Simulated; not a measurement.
Base system: YN in the rock salt structure (space group Fm-3m, No. 225; a = 4.9058 Å). Axes: x, y, z lie along the cube axes.

The values are results of an electronic-structure code, PBE, PAW, cutoff 420 eV, no spin-orbit coupling, not measurements.

Now apply this change: every lattice vector is shortened by 2.50 %, atoms relaxed at fixed cell.

Predict the stress tensor and what it implies for the stiffness.

Stress of the strained cell less that of the base (GPa, compression positive):
```
  14.19    0.00    0.00
   0.00   14.19    0.00
   0.00    0.00   14.19
```

Then B = −ΔP/(ΔV/V₀) with ΔV/V₀ = -0.0731 gives secant stiffness values (nonlinear terms included at this strain): B ≈ 194 GPa.

As a check, the harmonic strain energy −½ V₀ Δσ:ε is 49 meV/atom; the computed energy rise is 45 meV/atom.

Stability against distortions was not tested.
